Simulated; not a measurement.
Starting structure for a constructed model of the (110) surface of bcc Fe, ferromagnetic, a layer of V in place of the second plane (bottom of the slab: a bare face, its two planes held).

```yaml
crystal:
  lattice:
    - [2.45146, 0.00000, 0.00000]
    - [-0.81715, 2.31126, 0.00000]
    - [0.00000, 0.00000, 26.50000]
  atoms:
    - { symbol: Fe, position: [0.50000, 0.50000, 0.30641] }
    - { symbol: Fe, position: [0.00000, 0.00000, 0.38195] }
    - { symbol: Fe, position: [0.50000, 0.50000, 0.45748] }
    - { symbol: Fe, position: [0.00000, 0.00000, 0.53301] }
    - { symbol: V, position: [0.50000, 0.50000, 0.61330] }
    - { symbol: Fe, position: [0.00000, 0.00000, 0.69359] }
```

The numbers are results of PBE (plane waves to 420 eV, PAW), not measurements.

Model: 6-atom slab, 10.3 Å thick at the start (thin: gaps and levels are the slab's own), 16x16x1 mesh, Fermi-Dirac 0.1 eV, dipole correction, 2 atoms held, the rest relaxed; start symmetry kept, larger cells not searched; spin-polarised, no spin-orbit, no U. Held atoms (counted from 1): 1, 2.

Which atoms move most when this structure relaxes, how far, and what energy is gained?

the energy falls by 0.043 eV. The run ends with a moment of 10.6 μB a cell. It is one candidate, not shown to be the stable structure of the face. Moves over a fifth of the largest (Å, atoms counted from 1):

```csv
atom,Δx,Δy,Δz
Fe6,0.00,0.00,-0.16
V5,0.00,0.00,-0.04
```

Path of the relaxation:

| step | E − E_final (eV) | largest force component (eV/Å) |
|---|---|---|
| 1 | 0.043 | 0.520 |
| 2 | 0.007 | 0.224 |
| 3 | 0.000 | 0.012 |
| 4 | 0.000 | 0.012 |
